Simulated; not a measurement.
A periodic cell of AlN (wurtzite) whose third vector is tilted, so that it holds one planar fault; atoms relaxed along the normal.

```xyz
40
Lattice="5.4216 0.0000 0.0000 0.0000 5.0183 0.0000 0.0000 2.2304 15.6508" Properties=species:S:1:pos:R:3 pbc="T T T"
Al     0.0000     0.0048    14.4478
N      1.8072     0.5994    14.5050
Al     1.8072     2.5140    14.4478
N      0.0000     3.1086    14.5050
Al     2.7108     0.0048     1.1902
N      4.5180     0.5994     1.1572
Al     4.5180     2.5140     1.1902
N      2.7108     3.1086     1.1572
Al     0.0000     0.0048     2.5903
N      1.8072     0.5994     2.6249
Al     1.8072     2.5140     2.5903
N      0.0000     3.1086     2.6249
Al     2.7108     0.0048     4.1067
N      4.5180     0.5994     4.1065
Al     4.5180     2.5140     4.1067
N      2.7108     3.1086     4.1065
Al     0.0000     0.0048     5.5900
N      1.8072     0.5994     5.5936
Al     1.8072     2.5140     5.5900
N      0.0000     3.1086     5.5936
Al     2.7108     0.0048     7.0806
N      4.5180     0.5994     7.0826
Al     4.5180     2.5140     7.0806
N      2.7108     3.1086     7.0826
Al     0.0000     0.0048     8.5685
N      1.8072     0.5994     8.5709
Al     1.8072     2.5140     8.5685
N      0.0000     3.1086     8.5709
Al     2.7108     0.0048    10.0600
N      4.5180     0.5994    10.0588
Al     4.5180     2.5140    10.0600
N      2.7108     3.1086    10.0588
Al     0.0000     0.0048    11.5409
N      1.8072     0.5994    11.5490
Al     1.8072     2.5140    11.5409
N      0.0000     3.1086    11.5490
Al     2.7108     0.0048    13.0605
N      4.5180     0.5994    13.0238
Al     4.5180     2.5140    13.0605
N      2.7108     3.1086    13.0238
```

k-points: Γ-centred 5×5×2 mesh; occupations: Fermi-Dirac, 0.050 eV; spin polarisation not allowed. Scalar-relativistic, no spin-orbit coupling.

**Question.** By how much is the crystal slipped, and what fault energy does PBE give against the unslipped cell?

**Answer.** On the prismatic {11-20} plane the upper crystal moved by 8/18 of <0001>, a shift of (0.00, 2.23) Å; the fault energy is 7510 mJ/m² at the held height of the stack.
